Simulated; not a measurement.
An input (DFT with PBE, PAW potentials and a 420 eV plane-wave cutoff, no spin-orbit coupling):

Input:
```yaml
crystal:
  lattice:
    - [3.1867740026, 0.0363292236, 0]
    - [0.0363292236, 3.1867740026, 0]
    - [0, 0, 3.1867740026]
  atoms:
    - { symbol: Zn, position: [0.5, 0.5, 0.5] }
    - { symbol: Au, position: [0, 0, 0] }
basis: { ecutwfc: 420, ecutrho_ratio: 4, xc_grid: 2, fft_grid_basis: typed }
kpoints: { mp_grid: { grid: [18, 18, 18] } }
hamiltonian:
  xc: pbe
  dispersion: none
  pseudopotentials: { kind: paw }
scf: { occupations: { method: fermi_dirac, width: 0.1 }, convergence: { dr2_threshold: 0.0000000002 } }
relax: { f_tol: 0.005, max_steps: 50 }
output: { forces: true, stress: true }
checkpoint: { write: state.ck, write_every: 1000 }
```

Question: Which symmetry and how many k-points will the program report, and about how many plane waves at Γ?

Answer: Space group Cmmm (ITA 65) with 8 operations, k-points 910 of 5832, and 619 plane waves at Γ.

The cells carry an imposed strain or load. Stability against distortions was not tested. The cell was made from ZnAu in the CsCl type structure (space group Pm-3m, No. 221) by this change: tensor shear ε_xy = +1.14 %.
